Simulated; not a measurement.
An input for the program (PBEsol) and the part of its output that reports the quasi-harmonic study. Lengths are of the primitive cell.

Input:
```yaml
crystal:
  lattice:
    - [3.5919081244, 0.0, 0.0]
    - [-1.7959540622, 3.1106836838, 0.0]
    - [0.0, 0.0, 5.6089948336]
  atoms:
    - { symbol: Y, position: [0.3333333333, 0.6666666667, 0.75] }
    - { symbol: Y, position: [0.6666666667, 0.3333333333, 0.25] }
kpoints:
  mp_grid: { grid: [12, 12, 6] }
hamiltonian:
  xc: pbesol
  pseudopotentials: { kind: paw }
scf:
  occupations: { method: methfessel_paxton, width: 0.15 }
phonons:
  method: dfpt
  qmesh: [3, 3, 3]
  temperatures: { t_max: 1000, t_step: 25 }
  thermal_expansion: {}
checkpoint:
  write: run
```

```
--- Thermal expansion: 19 cells in 3 rounds, 0 GPa ---
  no lower state was reached at cell 6; its state was not examined: fill_not_monotonic
  without vibrations: a 3.60573, b 3.60573, c 5.56302 Å, V 62.6365 Å³, B 43.59 GPa
  at 0 K: a 3.60586, b 3.60586, c 5.57214 Å, V 62.7436 Å³, B 42.92 GPa
  zero-point expansion: a +0.004, b +0.004, c +0.164, V +0.171 %
      T/K        a/Å        b/Å        c/Å       V/Å³ | expansion of a, b, c, V (1e-6/K)   | that of V in the mean from 25 °C | C_P, C_V (J/mol K of the cell) | B_T, B_S (GPa)
     0.00    3.60586    3.60586    5.57214    62.7436 |    0.00    0.00    0.00    0.00 |   13.49 |     0.000     0.000 |    42.92    42.92
   100.00    3.60521    3.60521    5.57781    62.7849 |   -2.61   -2.61   19.40   14.18 |   16.99 |    42.081    42.049 |    42.33    42.36
   200.00    3.60408    3.60408    5.59036    62.8867 |   -3.71   -3.71   24.74   17.32 |   17.84 |    49.605    49.511 |    41.23    41.31
  stiffness (GPa) against the strains that keep the symmetry, 3 along the crystal's axis
    without vibrations: C11 + C12 107.62, C13 23.60, C33 82.68
  the static fit leaves 0.002 meV an atom of the energies and, of the stresses, 0.002 GPa of each cell's largest along a strain (root mean squares over the cells), whose Pulay part it has at -0.002 GPa
  vibrations' free energy: its fit leaves 0.0021 meV an atom at the most
  the electrons' free energy at temperature is in it; its fit leaves 0.0130 meV an atom at the most
  free energies summed between the sampled wave vectors
  estimated error of the fitted expansion in any direction: up to 2.548e-6/K, at 1000 K (an estimate, not a bound: it was exceeded on models of known expansion)
  by sums over the sampled wave vectors an expansion of the volume parts by up to 2.44e-6/K
  by a static energy of one degree less an expansion of the volume parts by up to 0.10e-6/K
  the FFT grids of the static calculations differ: 27 × 27 × 40, 27 × 27 × 45
```

Warnings of the run: completed_step_reentered, occupations_restored, relax_continuation, seed_accepted, thermal_expansion_settings, resumed_after_interruption.

The crystal is held in this phase (hcp) throughout; melting and phase transitions are not modelled. The shrinking of a on heating is not to be taken as yttrium's behaviour: the real metal expands along both a and c near room temperature. The run uses one k-mesh and a coarse 3 × 3 × 3 mesh of phonon wave vectors, and convergence with either was not tested.

The program is a quantum-chemistry and plane-wave code.
